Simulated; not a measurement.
Base system: CaZrF$_{6}$ (space group Fm-3m, No. 225; a = 8.5108 Å; a cell from a computed database, its experimental status unchecked).

One thing is altered: Ti takes the place of Zr on all its sites, then cell and atoms are relaxed.

Levels (PAW): PBEsol (420 eV, no spin-orbit coupling); HSE06 (420 eV, spin-orbit coupling left out).

The geometry is relaxed with PBEsol.

| Quantity | Value |
|---|---|
| PBEsol band gap | 4.89 eV |

Q: How does going to HSE06 change the band gap?

A: The band gap goes up by 2.185 eV to 7.07 eV.

Single points use the geometry relaxed with PBEsol. Stability against distortions was not tested. As relaxed here, CaTiF6 is a hypothetical phase, not in the database extracts checked. All final runs are without spin polarisation.
